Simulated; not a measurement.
composition GaGe15, cell Ga4Ge60, brought to this temperature after a much hotter stage [in the run: it was liquid; mean temperature 1487 K (target 1490 K); density 4.98 g/cm³; one k-point, which a denser mesh shifts by 0.1 GPa in pressure and 0.10 eV/Å in forces]. The solute's share, one atom in sixteen, is far above doping levels in devices. Bonds are counted up to Ga-Ga 3.82 Å, Ga-Ge 4.22 Å, Ge-Ge 3.82 Å.

Task: What distribution of Ge-Ga-Ge angles does PBE give?

Result: mean 95°, standard deviation 35°.
```
angle (°) | p (1/°)
      1.5 |  0.0000
      4.5 |  0.0000
      7.5 |  0.0000
     10.5 |  0.0000
     13.5 |  0.0000
     16.5 |  0.0000
     19.5 |  0.0000
     22.5 |  0.0000
     25.5 |  0.0000
     28.5 |  0.0000
     31.5 | # 0.0002
     34.5 | #### 0.0013
     37.5 | ############# 0.0041
     40.5 | ###################### 0.0069
     43.5 | ############################ 0.0091
     46.5 | ############################## 0.0095
     49.5 | ############################# 0.0095
     52.5 | ############################## 0.0097
     55.5 | ########################### 0.0089
     58.5 | ############################ 0.0089
     61.5 | ########################## 0.0083
     64.5 | ########################## 0.0082
     67.5 | ########################### 0.0086
     70.5 | ########################## 0.0084
     73.5 | ########################### 0.0088
     76.5 | ########################### 0.0089
     79.5 | ######################### 0.0081
     82.5 | ############################ 0.0091
     85.5 | ############################ 0.0090
     88.5 | ############################ 0.0091
     91.5 | ############################ 0.0089
     94.5 | ############################## 0.0096
     97.5 | ############################## 0.0097
    100.5 | ############################ 0.0091
    103.5 | ############################# 0.0093
    106.5 | ############################ 0.0091
    109.5 | ########################## 0.0083
    112.5 | ########################### 0.0089
    115.5 | ########################## 0.0084
    118.5 | ######################### 0.0081
    121.5 | ######################### 0.0081
    124.5 | ######################## 0.0076
    127.5 | ###################### 0.0072
    130.5 | ###################### 0.0072
    133.5 | ##################### 0.0067
    136.5 | ##################### 0.0067
    139.5 | ################### 0.0061
    142.5 | ################## 0.0058
    145.5 | ################# 0.0054
    148.5 | ############### 0.0048
    151.5 | ############## 0.0044
    154.5 | ############ 0.0040
    157.5 | ########### 0.0034
    160.5 | ######### 0.0028
    163.5 | ######## 0.0027
    166.5 | ####### 0.0022
    169.5 | ###### 0.0018
    172.5 | #### 0.0013
    175.5 | ## 0.0007
    178.5 | # 0.0002
```
